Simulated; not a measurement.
**CaMn2P2 under a change: ↑↓↓↑ start, q = (0, 1/2, 1/2), 10 atoms**

The reference is CaMn2P2 (space group P-3m1, No. 164; a = 3.727 Å, c = 6.685 Å; ferromagnetic; a cell from a computed database, its experimental status unchecked).

One thing is altered: the moments start antiparallel in the pattern ↑↓↓↑ in a 10-atom cell (cell doubled with q = (0, 1/2, 1/2) in the reciprocal basis of the base), and the cell is relaxed again.

Level of theory: PBEsol (PAW; 420 eV plane waves; no spin-orbit coupling). Γ-centred 14×14×7 mesh, Fermi–Dirac width 0.05 eV.

* **Volume per atom**: 16.08 Å³ (base 16.08 Å³)
* **Shortest interatomic distance**: 2.227 Å (base 2.227 Å)
* **Energy relative to the base (σ→0)**: 0.00 eV/atom (to 0.01 eV only: unlike meshes or grids)
* **Band gap**: zero (base zero)
* **Magnetic state**: ferromagnetic (base ferromagnetic)
* **Largest site moment**: 1.59 μB (base 1.59 μB)

Final structure:

```
CELL_PARAMETERS angstrom
      3.22702    -1.86376     0.00000
      3.22702     1.86376     0.00000
     -0.00097     0.00000     6.68566
ATOMIC_POSITIONS crystal
  Ca 0.00000 0.00000 0.00000
  Mn 0.66672 0.66672 0.61643
  Mn 0.33328 0.33328 0.38357
  P  0.33332 0.33332 0.71672
  P  0.66668 0.66668 0.28328
```

The magnetic state is the one reached from the starting moments; the real material's order can differ, and small cells can't hold many antiferromagnetic ones. Stability against distortions was not tested. Seeded moments were not kept for ↑↓↓↑ start, q = (0, 1/2, 1/2), 10 atoms.
